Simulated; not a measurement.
**Response to strain in NaF**

Consider NaF in the rock salt structure (space group Fm-3m, No. 225).

```
NaF
1.0
    0.00000     2.35059     2.35059
    2.35059     0.00000     2.35059
    2.35059     2.35059     0.00000
Na F
1 1
Direct
  0.00000   0.00000   0.00000
  0.50000   0.50000   0.50000
```

Cartesian axes are those of the cell as printed.

Strains are applied to the cell and any free atomic positions relax; under biaxial strain the out-of-plane vector relaxes too.

Calculations: PBE, PAW, 420 eV (spin-orbit coupling left out).

Notes on the quantities. energy relative to the base: free energy F.

```json
[
 {"biaxial strain, plane normal [111], relaxed out of plane (%)": "0", "energy relative to the base (meV/atom)": "0.0"},
 {"biaxial strain, plane normal [111], relaxed out of plane (%)": "0.42", "energy relative to the base (meV/atom)": "0.1"},
 {"biaxial strain, plane normal [111], relaxed out of plane (%)": "0.83", "energy relative to the base (meV/atom)": "0.5"},
 {"biaxial strain, plane normal [111], relaxed out of plane (%)": "1.25", "energy relative to the base (meV/atom)": "?"},
 {"biaxial strain, plane normal [111], relaxed out of plane (%)": "1.67", "energy relative to the base (meV/atom)": "1.9"},
 {"biaxial strain, plane normal [111], relaxed out of plane (%)": "2.08", "energy relative to the base (meV/atom)": "3.0"},
 {"biaxial strain, plane normal [111], relaxed out of plane (%)": "2.5", "energy relative to the base (meV/atom)": "4.3"}
]
```

Task: Fit ΔE = Aε² + Bε³ (ε in %) to the rows shown and predict the withheld row.

Result: Least squares on the printed values gives A = 0.691 and B = -0.0010 meV/atom (largest residual 0.0 meV/atom); this predicts 1.1 meV/atom, and the run gives 1.1 meV/atom, in agreement.

No phonon test of stability was made.
